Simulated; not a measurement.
Consider a 20-atom supercell of MoP (space group P-6m2, No. 187; a = 3.2064 Å, c = 3.1740 Å) at its relaxed geometry.

Computed with PBEsol, PAW, 420 eV (no SOC), earlier PAW set.

One neutral defect a cell, atoms relaxed at fixed cell.

One change was made to it. Results:

| quantity | base | after |
|---|---|---|
| pressure | 0.0 GPa | 6.2 GPa |
| largest displacement of a host atom from its site in the perfect cell | – | 0.15 Å |

Question: Name the change that was made.
A) Si on a P site, symmetric start
B) Li interstitial (started 2.01 Å from the nearest host atom)
C) P vacancy, symmetric start

Answer: B, Li interstitial (started 2.01 Å from the nearest host atom). For comparison, the pressure in the other runs: Si on a P site, symmetric start gives 1.1 GPa; P vacancy, symmetric start gives -4.3 GPa.

The cell is small, so the values are those of an ordered compound at a high defect concentration; dilute-limit values will differ. Defects with a symmetric start kept the site's symmetry and may sit on a saddle; the others started slightly shaken. The final runs are not spin-polarised. An odd electron count without spin: LiMo10P10, MoP, Mo10SiP9 and Mo10P9.
